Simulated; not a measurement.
End structure of SiH4 on the (0001) surface of alpha quartz (every outer O closed by H; a constructed slab, bottom: O), one in a cell of 22 Å², started at the site 'top O':

Host crystal: alpha quartz, with a band gap (PBE, scalar-relativistic without spin-orbit coupling).

```xyz
26
Lattice="5.0211 0.0000 0.0000 -2.5106 4.3484 0.0000 0.0000 0.0000 30.5000" Properties=species:S:1:pos:R:3 pbc="T T T"
O      1.0839     3.5127    10.6099
O      1.3380     0.7784    10.7492
Si     1.0925     2.1638    11.5712
O     -0.4198     1.9726    12.1494
O      2.1200     2.4633    12.8055
Si    -1.4039     2.2753    13.4079
O     -0.8921     3.6150    14.1668
O      3.5810     1.0468    14.4764
Si     2.6081    -0.0119    15.2330
O      1.1006     3.2814    15.9620
O      1.6344     0.7059    16.3202
Si     1.1037     2.0590    17.0367
O     -0.4145     1.8892    17.5889
O      2.0657     2.3714    18.3090
Si    -1.4235     2.1904    18.8383
O     -1.1735     3.5963    19.6228
O      3.6289     0.8395    19.7957
H      1.9388     3.9866    10.5500
H      2.2083     0.3214    10.6551
H     -0.2934     4.0223    19.7490
H      4.4863     0.3644    19.8151
Si     3.5375     0.9043    23.0408
H      4.9421     0.9263    22.5381
H      2.8149     2.1242    22.5783
H      2.8425    -0.3169    22.5393
H      3.5553     0.8771    24.5335
```

Model: 26-atom slab, 9.4 Å thick at the start with caps and adatoms under the adsorbate (thin: gaps and levels are the slab's own), 5x5x1 mesh, Fermi-Dirac 0.01 eV, dipole correction, 10 atoms held, the rest relaxed; no symmetry held; no spin, no spin-orbit, no U. At the end no host atom lies within bonding distance. In D3-corrected PBE it is, or lies within 0.03 eV of, the lowest of the starts that converged.

A negative adsorption energy means that the adsorbate is more stable on the surface than in its reference.

Q: Give the change of the step from the bottom to the top vacuum level, against the clean slab at the level PBE with D3(BJ) dispersion.

A: 0.20 eV

Q: Estimate the gap of the slab on its k-mesh that PBE with D3(BJ) dispersion returns for this input.

A: 5.55 eV

Q: What highest filled level below the top vacuum level does PBE with D3(BJ) dispersion give?

A: 8.13 eV

Q: Estimate the adsorption energy against SiH4(g) that PBE with D3(BJ) dispersion returns for this input.

A: -0.22 eV
